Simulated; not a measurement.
Structures of equal composition on the (113) surface of germanium: 1 pair of surface atoms bonded, C on one of 4 surface atoms, Cl on every dangling bond; 1 pair of surface atoms bonded, C on one of 4 atoms under the surface, Cl on every dangling bond. The slabs share one bottom face, and each structure is named by its start. These are constructed structures in small cells; real faces may alloy, dewet or reconstruct in larger ones, and not all known structures of the face are among them. Slabs of about 14 Å with all that they carry, Fermi-Dirac smearing of 0.025 eV. Bottom of the slabs: built like the top, H on every dangling bond, free. Relaxed from the named starts with such symmetry as they have, on meshes of like density; energies extrapolated to zero smearing; no spin-orbit coupling, no U. Spin-polarised runs, if any, are marked in brackets, and their order is one that fits the cell; the others ran without spin. Where a second, spin-polarised start was run, the lower counts.

Computed with PBE (plane waves to 420 eV, PAW).

**Question.** Order them by energy per 1x1 cell (lowest first) at the level PBE.

**Answer.** 1 pair of surface atoms bonded, C on one of 4 surface atoms, Cl on every dangling bond (0.000 eV (1 C–Ge bonds formed; like top atoms buckled by 0.3 Å), gap 0.58 eV on the mesh), 1 pair of surface atoms bonded, C on one of 4 atoms under the surface, Cl on every dangling bond (0.013 eV (1 C–Ge bonds formed; like top atoms buckled by 0.6 Å), gap 0.46 eV on the mesh)
